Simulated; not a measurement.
Abridged output:

```
Relaxation: its limit of steps is 50 (relax.max_steps)
Pseudopotential: N, paw, valence charge 5
Pseudopotential: W, paw, valence charge 14
Crystal: 2 atoms, lattice volume = 20.124 Å³
Basis set: ecut = 420 eV, 405 PW (Γ), exchange–correlation on 40×40×40 points (8 copies of the dense FFT grid, shifted against one another)
Bands: 14, of which v1, the nominal top of the filled ones, is band 10 counted from 1 (9 counted from 0)
Symmetry: 4 space group operations
k-points: 1584 of 10580 (time reversal used)
Functional: x = pbesol(κ = 0.804, μ = 0.12345679012345678), c = pbesol(β = 0.046)
SCF iter   1: F=—  HF=-10635.643497 eV  |F-HF|=—  |Δ(HF+E_count)|=         —  Δρ=2.83e-2  dr2=1.56e-1  ethr=1.77e-3  ⟨swp⟩=5.1  Hψ=106699  notcnv=0
SCF iter   2: F=—  HF=-10635.625010 eV  |F-HF|=—  |Δ(HF+E_count)|=   1.85e-2  Δρ=1.82e-2  dr2=7.23e-2  ethr=8.23e-4  ⟨swp⟩=1.0  Hψ=34868  notcnv=0
SCF 1 converged in 6 iterations: F = -10635.608605 eV  dr2 = 4.09e-9
relax step   1: F+E_penalty+E_count = -10635.60860465 eV  Δ(F+E_penalty+E_count) = +0.000e0 eV  max|allowed force component| = 8.569e-8 eV/Å  Δτ_max = 0.0000 Å  P = +0.000 GPa  Ω = 20.124 Å³  (6 SCF iters, dr2 threshold 1.00e-7 eV, accepted)
[... steps on the carried basis left out ...]
relax step   7: F+E_penalty+E_count = -10635.60815709 eV  Δ(F+E_penalty+E_count) = +1.213e-6 eV  max|allowed force component| = 3.232e-6 eV/Å  Δτ_max = 0.0000 Å  P = +0.666 GPa  Ω = 20.088 Å³  stress off target by 1.10e-3 GPa  SCF on the basis re-selected at this cell (its energy is not comparable with the rows above)  (9 SCF iters)
SCF converged after 9 iterations
Free energy (F): -10635.608157 eV
Internal energy: -10635.575629 eV  (E = F + TS)
E sigma→0 (E₀):  -10635.591893 eV
Entropy (-TS):   -0.032528 eV (-16.264 meV/atom)
Fermi energy:    23.199435 eV
--- Forces (eV/Å), atoms counted from 1 ---
  atom   1  N      0.00000000     0.00000323     0.00000000
  atom   2  W     -0.00000000    -0.00000323     0.00000000
--- Stress (GPa, compression-positive) ---
        1.999024      -0.000000       0.000000
       -0.000000      -0.000521       0.000000
        0.000000       0.000000      -0.001096
  P = ⅓ Tr σ = 0.6658 GPa (6.658 kbar)
--- Relaxed structure (5 steps of the walk, 4 accepted, 2 SCFs on fresh bases) ---
  cell:  # Å, volume = 20.0876 Å³
    - [2.8316483627015585, -2.8765711670531485e-11, 0.0]
    - [-1.415824181325764, 2.4624971236172386, 0.0]
    - [0.0, 0.0, 2.8808004836896908]
  atoms:
    - { symbol: N, position: [0.00011767220800303698, 0.00023534441600604611, 0.0] }
    - { symbol: W, position: [0.3332156611253304, 0.6664313222506606, 0.5000000000000001] }
```

What was computed, and what are the main results?

WN, 2 atoms in the cell, with PBEsol (plane waves to 420 eV, PAW, no spin-orbit coupling), from a series relaxed to a target (uniaxial stress, 2 GPa compression along x). The last SCF converged to F = -10635.608157 eV, or -5317.8041 eV per atom. The total energy compares only with runs of the same code, potentials and settings.

Load acts through the strain it causes; cell and atoms are relaxed under it. Beyond what the load breaks, stability against distortions was not tested. The final runs are not spin-polarised. The cell was made from WN (space group P-6m2, No. 187) by this change: uniaxial stress, 2 GPa compression along x.

Keys are those of the program.
